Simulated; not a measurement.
**How the cohesive energy of fluorite HgF2 moves with the method**

No measured value is used here.

```json
[
 {"level (code)": "LDA", "value (eV/atom)": "[?]", "cell (Å³/atom)": "13.51"},
 {"level (code)": "PBE", "value (eV/atom)": "[?]", "cell (Å³/atom)": "14.98"},
 {"level (code)": "PBEsol", "value (eV/atom)": "2.51", "cell (Å³/atom)": "14.16"},
 {"level (code)": "r²SCAN", "value (eV/atom)": "2.35", "cell (Å³/atom)": "14.22"},
 {"level (code)": "HSE06", "value (eV/atom)": "2.08", "cell (Å³/atom)": "14.36"},
 {"level (code)": "PBE0", "value (eV/atom)": "2.09", "cell (Å³/atom)": "14.34"}
]
```

### Question
Fill in the missing entries.

### Answer

- LDA, value (eV/atom): 3.04
- PBE, value (eV/atom): 2.22

Density-functional levels without +SOC have no spin–orbit coupling, which shifts binding energies of heavy elements. Each level is taken at its own relaxed cell. Cutoffs and k meshes differ between the levels. The program's density-functional and Hartree–Fock values are scalar-relativistic unless marked +SOC, with PAW data made under PBE.
